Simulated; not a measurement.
Defect: interstitial Cu in beta Ga2O3, charge state +1. The step: one Cu atom jumps by itself; the atom moves 1.54 Å along (0.00, 0.50, 0.00) of the unit cell; the moving atom starts with neighbours 2 O at 1.81 Å and ends with 2 O at 1.81 Å. A PBE band (plane-wave PAW, the Γ point alone, 120 host sites, 22 SCF runs with any check of the saddle's order, static, no finite-size correction) gives a forward barrier of 0.30 eV. The saddle point's order was not checked, and it lies on a symmetry element of the cell, where a band can be held. The charge state is imposed; whether it is stable for some Fermi level was not computed. Sites that were not tried may lie lower.

Single points at the band's start and saddle point can refine it. Rough cost of one point, in units of the band's mean SCF on the same machine:

```csv
Level,Cost of one point
"PBE, a 2×2×2 k-point mesh shifted by half a step",about 9
"r2SCAN at 500 eV, the Γ point alone",about 2
```

Question: Which of these move the barrier by more than 0.1 eV, and how far does each move it?

Answer: Not one does. PBE, a 2×2×2 k-point mesh shifted by half a step: -0.06 eV; r2SCAN at 500 eV, the Γ point alone: -0.02 eV. Each functional is compared with PBE at the same k-points.

The program is a first-principles code.
